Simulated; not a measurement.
Cubic perovskite CsSnI3 (cubic high-temperature phase), treated with G0W0@PBEsol (plane waves, hard PAW, contour deformation).

The same calculation (at the measured cell, 48.105 Å³/atom) with different numerical settings; throughout: k mesh 2×2×2:

| run | response cutoff (eV) | empty bands | quasiparticle gap on the mesh (eV) | quasiparticle gap at Γ (eV) |
|---|---|---|---|---|
| 1 | 70 | 588 | 0.680 | 4.804 |
| 2 | 105 | 1080 | 0.785 | 4.926 |
| 3 | 140 | 1662 | 0.834 | 4.969 |
| 4 | 175 | 2323 | 0.863 | 4.989 |
| 5 | 210 | 3053 | ___ | ___ |

Problem. What belongs in the gaps?

Solution. 
- 5, quasiparticle gap on the mesh (eV): 0.880
- 5, quasiparticle gap at Γ (eV): 5.000

In the column quasiparticle gap on the mesh (eV) the first row differs from the last by -0.200 and the next to last by -0.017.

The last row is no converged limit: other settings stay fixed.

Spin–orbit coupling is not included.

Note: filled d or f shells below the valence bands can shift G0W0 gaps through exchange with them, which wasn't tested here.
